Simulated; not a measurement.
**3C silicon carbide: the defect Ge_Si+V_C**

Method: PBE, PAW (plane waves to 420 eV). Cell: 64 sites, 2×2×2 repeats of a cell of 8 atoms; final energies on a 2×2×2 shifted mesh. Sites at the start: the Si site; C 1.90 Å away. Charged cells carry a point-charge image correction with potential alignment at far atoms. Dielectric constants: PBE linear response of the host. Host gap at this level: 1.37 eV. A cell of this size leaves errors of a few tenths of an eV. The semilocal functional narrows the gap, so deep levels can fall outside it. Spin–orbit coupling is left out. Each state is the lowest found from its start.

The name describes the start; the neighbours show where the atoms ended.

Charges with a result: +2, +1, 0, −1. Others weren't obtained, and one of them could lie lower, also by skipping a charge.

```json
[
 {"charge": "+2", "moment (μB)": "not spin-polarised", "largest move off a lattice site (Å)": "0.16", "neighbours of the last Ge atom of the defect at the end (Å)": "C 1.96, C 1.96, C 1.96", "image correction with alignment (eV)": "0.61"},
 {"charge": "+1*", "moment (μB)": "1.0", "largest move off a lattice site (Å)": "0.10", "neighbours of the last Ge atom of the defect at the end (Å)": "C 1.98, C 1.98, C 1.98", "image correction with alignment (eV)": "–"},
 {"charge": "0*", "moment (μB)": "not spin-polarised", "largest move off a lattice site (Å)": "0.23", "neighbours of the last Ge atom of the defect at the end (Å)": "C 1.98, C 1.98, C 2.09, Si 2.79", "image correction with alignment (eV)": "–"},
 {"charge": "−1*", "moment (μB)": "1.0", "largest move off a lattice site (Å)": "0.23", "neighbours of the last Ge atom of the defect at the end (Å)": "C 1.99, C 2.02, C 2.07", "image correction with alignment (eV)": "–"}
]
```

* No level is given for these charges: at charge +1 electrons occupy the conduction band; at charge 0 electrons occupy the conduction band; at charge −1 electrons occupy the conduction band. That alone doesn't make the defect shallow: a deep level of the vacancy can also end up among the conduction bands, since PBE narrows the gap.

All states together cost about 30 core-minutes (a rough figure).
